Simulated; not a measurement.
Take GaN in the zinc blende structure (space group F-43m, No. 216; a = 4.498 Å) as the base. Axes: x, y, z lie along the cube axes.

Computed with PBEsol, PAW, 420 eV (no spin-orbit coupling).

For the base:

The valley order is Γ 1.70 eV and the electron mass comes out as 0.15 mₑ (at Γ). The pressure comes out as 0.00 GPa.

Perturbation: biaxial strain −2.50 %, plane normal [111], relaxed out of plane (Cartesian); in-plane vectors clamped, the third vector and the atoms free.

Problem. What happens to the valley order, electron mass, ratio −ε⊥/ε∥ and pressure?

Solution. The valley order (the lowest conduction-band minima on the path, energy above the VBM, named in the base's zone) becomes Γ 1.81 eV; X along [100] 3.10 eV (base: Γ 1.70 eV); the electron mass becomes 0.16 to 0.18 mₑ, depending on direction (at Γ) (base: 0.15 mₑ (at Γ)); the ratio −ε⊥/ε∥ comes out as 0.47; the pressure (mean of the normal stresses, compression positive) goes from zero to 7.98 GPa.

The levels and masses belong to the bands next to the band gap. Masses are band curvatures over ±0.01 Å⁻¹ around the edge. The unstrained crystal has X valleys too, which are not listed for the base; the strain does not create them. Whether these cells are dynamically stable was not tested. This is not the structure that GaN has at room temperature and ambient pressure.
